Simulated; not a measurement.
The reference is CsPbBr3 in the cubic perovskite structure (space group Pm-3m, No. 221; a = 6.0028 Å).

(Cell as relaxed with PBE.)

Levels (PAW, earlier PAW set): PBE (420 eV, scalar-relativistic without spin-orbit coupling); PBEsol (420 eV, no spin-orbit coupling).

Each level relaxes its own structure.

```
base                      PBE    PBEsol
-------------------  --------  --------
volume per atom      43.26 Å³  40.50 Å³
lattice parameter a   6.003 Å   5.872 Å
band gap              1.79 eV   1.44 eV
```

One thing is altered: hydrostatic tension (pressure −1 GPa).

```csv
quantity,PBE,PBEsol
lattice parameter a,6.129 Å,5.976 Å
mean gap deformation potential ΔEg/Δln V,+3.0 eV,+3.9 eV
gap character,direct at R,direct at R
```

PBE's lattice parameter a lies 0.153 Å above PBEsol's (2.6 %); PBE's mean gap deformation potential ΔEg/Δln V lies 0.9 eV below PBEsol's; the two agree on the gap character. Neither level is exact; PBEsol is the comparison here, not a measurement.

Spin-orbit coupling, missing from the scalar runs, can matter with Pb. Load acts through the strain it causes; cell and atoms are relaxed under it. Stability against distortions was not tested. Many cubic perovskites are stable only at high temperature; tilts and polar distortions were not tested. This is not the structure that CsPbBr3 has at room temperature and ambient pressure.
